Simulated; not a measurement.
Consider a 32-atom cell of (Si,Sn) started in the diamond structure, site fractions Si 0.750, Sn 0.250, short-range order 0.00 in the first shell of the mixed sites (0 is random, a negative value favours unlike neighbours), space group P1 at the end. Its start:

```yaml
crystal:
  lattice:
    - [-5.74305, 5.74090, 5.73654]
    - [5.74687, -5.75612, 5.75558]
    - [5.74901, 5.76208, -5.75176]
  atoms:
    - { symbol: Sn, position: [0.01118, 0.25118, 0.75696] }
    - { symbol: Si, position: [0.97717, 0.48212, 0.47457] }
    - { symbol: Sn, position: [0.97416, 0.72091, 0.22910] }
    - { symbol: Si, position: [0.25280, 0.01532, 0.78789] }
    - { symbol: Si, position: [0.99964, 0.00254, 0.99742] }
    - { symbol: Sn, position: [0.25147, 0.27944, 0.49379] }
    - { symbol: Si, position: [0.25207, 0.50078, 0.25117] }
    - { symbol: Si, position: [0.52073, 0.75533, 0.75787] }
    - { symbol: Si, position: [0.23734, 0.73544, 0.99567] }
    - { symbol: Sn, position: [0.51874, 0.98802, 0.51377] }
    - { symbol: Si, position: [0.49716, 0.27151, 0.24168] }
    - { symbol: Sn, position: [0.74966, 0.50164, 0.74155] }
    - { symbol: Si, position: [0.49873, 0.50727, 0.00747] }
    - { symbol: Si, position: [0.75236, 0.74876, 0.49840] }
    - { symbol: Si, position: [0.76311, 0.99506, 0.24033] }
    - { symbol: Si, position: [0.74635, 0.24141, 0.00684] }
    - { symbol: Si, position: [0.26666, 0.51665, 0.02211] }
    - { symbol: Sn, position: [0.24629, 0.73742, 0.73755] }
    - { symbol: Sn, position: [0.24424, 0.00604, 0.52401] }
    - { symbol: Si, position: [0.50486, 0.26129, 0.00375] }
    - { symbol: Si, position: [0.24581, 0.25232, 0.22304] }
    - { symbol: Si, position: [0.50611, 0.52146, 0.77542] }
    - { symbol: Si, position: [0.50640, 0.72081, 0.50368] }
    - { symbol: Si, position: [0.75612, 0.99902, 0.99900] }
    - { symbol: Sn, position: [0.50456, 0.01022, 0.23387] }
    - { symbol: Si, position: [0.75969, 0.25775, 0.77999] }
    - { symbol: Si, position: [0.74563, 0.50190, 0.47829] }
    - { symbol: Si, position: [0.01318, 0.76704, 0.99926] }
    - { symbol: Si, position: [0.73071, 0.75045, 0.25101] }
    - { symbol: Si, position: [0.99258, 0.98135, 0.74988] }
    - { symbol: Si, position: [0.97642, 0.24685, 0.48326] }
    - { symbol: Si, position: [0.99809, 0.47271, 0.24141] }
```

The mixing enthalpy is taken against the end members in the diamond type, relaxed in the same cell and mesh.

Values marked by level come from PBE (plane waves to 420 eV, PAW); HSE06 (plane waves to 420 eV, PAW). Geometries and values that name no level are of the first. Scalar-relativistic, without spin–orbit coupling. Its k-point mesh 3×3×3, Fermi–Dirac width 0.01 eV. HSE06 ran on meshes of its own (2×2×2); its edges and gaps are taken over the mesh and over extra points off it, mostly where PBE has its edges.

```csv
end member,weight,volume per atom (Å³),PBE gap (eV)
Si,0.750,20.46,0.61
Sn,0.250,36.76,0.00
```

Problem. Predict the alloy's volume, bond lengths, mixing enthalpy and gap.

Solution. 
```
Property                                                                                           Value
----------------------------------------------------------  --------------------------------------------
volume per atom                                                                                 23.77 Å³
Si–Si bonds                                                 2.399 Å on average, from 2.339 to 2.489 (36)
Si–Sn bonds                                                 2.598 Å on average, from 2.547 to 2.648 (24)
Sn–Sn bonds                                                  2.770 Å on average, from 2.754 to 2.797 (4)
mixing enthalpy per site of the mixed sublattice                                                 105 meV
departure of the mean lattice parameter from Vegard's line                                        -0.2 %
PBE gap over the mesh and listed points off it                                                   0.29 eV
HSE06 gap (2×2×2 mesh)                                                                           0.83 eV
```
